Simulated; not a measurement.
Take NaCl in the rock salt structure (space group Fm-3m, No. 225; a = 5.608 Å) as the base.

Method: r2SCAN (plane waves to 500 eV, PAW, no spin-orbit coupling).

For the base:

```
Quantity                                Value
-----------------------------  --------------
Band gap                              5.97 eV
Electron mass                  0.40 mₑ (at Γ)
Shortest interatomic distance        280.4 pm
```

Modification: full substitution Na → Rb, then cell and atoms are relaxed.

Tabulated Pauling electronegativity and covalent radius: Na 0.93, 1.66 Å; Rb 0.82, 2.20 Å.

Question: How does this affect the band gap?

Answer: The band gap decreases by 0.42 eV, from 5.97 eV to 5.55 eV.

Question: What happens to the electron mass?

Answer: The electron mass changes from 0.40 mₑ (at Γ) to 0.43 mₑ (at Γ).

Question: How does this affect the shortest interatomic distance?

Answer: The shortest interatomic distance goes up by 50.3 pm (280.4 pm → 330.7 pm).

Effective masses come from finite differences of ±0.01 Å⁻¹. Stability against distortions was not tested.

The program is an electronic-structure code.
